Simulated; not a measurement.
Terminations of the (110) surface of bcc Ta, measured from the surface 'clean 1x1'. Atoms come from or go to: Cr: bcc Cr, antiferromagnetic, Ge: germanium, Ir: fcc Ir, Mg: hcp Mg, Mn: fcc-type Mn, layered antiferromagnet, Re: hcp Re, Rh: fcc Rh, Sn: beta tin, Ta: bcc Ta, Te: trigonal Te, Ti: hcp Ti. ΔE is the energy of forming the row's surface from that one (negative: more stable at these reservoirs); the vacuum level's shift is aligned on the shared bottom. No zero-point or thermal terms. These are constructed structures in small cells; real faces may alloy, dewet or reconstruct in larger ones, and not all known structures of the face are among them. Slabs of six planes, counting replaced ones, plus any added layer; Fermi-Dirac smearing of 0.1 eV. Bottom of the slabs: a bare face, its two planes held. Relaxed from the named starts with such symmetry as they have, on meshes of like density; energies extrapolated to zero smearing; no spin-orbit coupling, no U. Spin-polarised runs, if any, are marked in brackets, and their order is one that fits the cell; the others ran without spin. A dash marks a value that is undefined for that row (no clear gap, or no work function of a gapped slab) or was not read reliably on its mesh.

These are PBE (plane waves to 420 eV, PAW) values and carry that method's errors.

```tsv
surface	atoms added per 1x1	ΔE per 1x1 (eV)	shift of the vacuum level (eV)	work function (eV)
a layer of Ge in place of the second plane	+1 Ge, -1 Ta	-0.05	0.31	5.03
a layer of Mg in place of the second plane	+1 Mg, -1 Ta	0.89	0.30	5.03
a pseudomorphic layer of Cr in the host's stacking [spin, 2.7 μB a cell]	+1 Cr	0.63	-1.17	3.56
a layer of Ti in place of the second plane	-1 Ta, +1 Ti	0.13	0.11	4.83
a layer of Cr in place of the third plane [spin start, no net moment]	+1 Cr, -1 Ta	0.30	0.09	4.81
a pseudomorphic layer of Ir in the host's stacking	+1 Ir	[?]	-0.10	4.62
p(2x2) layer of Te, one a cell, on the site that continues the host's stacking	+0.25 Te	-0.70	-0.10	4.63
a layer of Ge in place of the third plane	+1 Ge, -1 Ta	-0.36	0.14	4.87
a layer of Mn in place of the third plane [spin, 0.3 μB a cell]	+1 Mn, -1 Ta	0.07	0.10	4.83
a layer of Re in place of the second plane	+1 Re, -1 Ta	[?]	-0.11	4.62
a pseudomorphic layer of Rh in the host's stacking	+1 Rh	-0.84	-0.34	4.39
a cell of two sites (a+b, b-a) surface alloy, Sn on one Ta site of the top plane	+0.5 Sn, -0.5 Ta	[?]	-0.52	4.21
```

**Question.** Some entries are withheld; supply them.

**Answer.** 
- a pseudomorphic layer of Ir in the host's stacking, ΔE per 1x1 (eV): -0.58
- a layer of Re in place of the second plane, ΔE per 1x1 (eV): -0.28
- a cell of two sites (a+b, b-a) surface alloy, Sn on one Ta site of the top plane, ΔE per 1x1 (eV): -0.62
